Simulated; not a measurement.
Se with two functionals, uniaxial strain ε_yy = −1.76 %

Base system: Se (space group P3_121, No. 152; a = 4.535 Å, c = 5.041 Å; made of chains). Axes: x lies along a and z along c of the hexagonal cell.

(Cell as relaxed with PBE.)

Levels (PAW): PBE (420 eV, scalar-relativistic without spin-orbit coupling); r2SCAN (500 eV, no SOC).

Each level relaxes its own structure.

```tsv
base	PBE	r2SCAN
volume per atom	29.92 Å³	29.25 Å³
lattice parameter a	4.535 Å	4.506 Å
band gap	1.04 eV	1.33 eV
```

One thing is altered: the cell is compressed by 1.76 % along y with no lateral relaxation; the atoms relax in the strained cell.

```csv
quantity,PBE,r2SCAN
smallest direct gap,1.20 eV,1.49 eV
band gap,1.01 eV,1.29 eV
"pressure (mean of the normal stresses, compression positive)",0.11 GPa,0.20 GPa
energy relative to the base (free energy F),+0.2 meV/atom,+0.4 meV/atom
```

PBE's smallest direct gap lies 0.297 eV below r2SCAN's; PBE's band gap lies 0.28 eV below r2SCAN's; PBE's pressure lies 0.09 GPa below r2SCAN's. Neither level is exact; r2SCAN is the comparison here, not a measurement.

No phonon test of stability was made. No dispersion term is included, though the crystal is made of layers, chains or molecules, so its spacings can come out too wide.
